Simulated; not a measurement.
Consider CdSe in the zinc blende structure (space group F-43m, No. 216; a = 6.082 Å). Axes: x, y, z lie along the cube axes.

Level of theory: PBEsol, scalar-relativistic without spin-orbit coupling.

Strains are applied to the cell and any free atomic positions relax; under biaxial strain the out-of-plane vector relaxes too.

One change was made to it. Results:

The pressure goes from zero to 0.48 GPa; the energy increases by 0.4 meV/atom; the band gap increases by 0.02 eV, from 0.48 eV to 0.50 eV; the electron mass changes from 0.049 mₑ (at Γ) to 0.050 mₑ (at Γ); the gap character remains direct at Γ.

Question: Which of these changes matches the shifts?
A) isotropic strain +1.46 %
B) biaxial strain −1.42 %, plane normal [110], relaxed out of plane
C) isotropic strain −0.30 %

Answer: C, isotropic strain −0.30 %. For comparison, the band gap in the other runs: isotropic strain +1.46 % gives 0.40 eV; biaxial strain −1.42 %, plane normal [110], relaxed out of plane gives 0.45 eV.

Masses are band curvatures over ±0.01 Å⁻¹ around the edge. No phonon test of stability was made. Labels are those of the standard path for the cell's own space group.
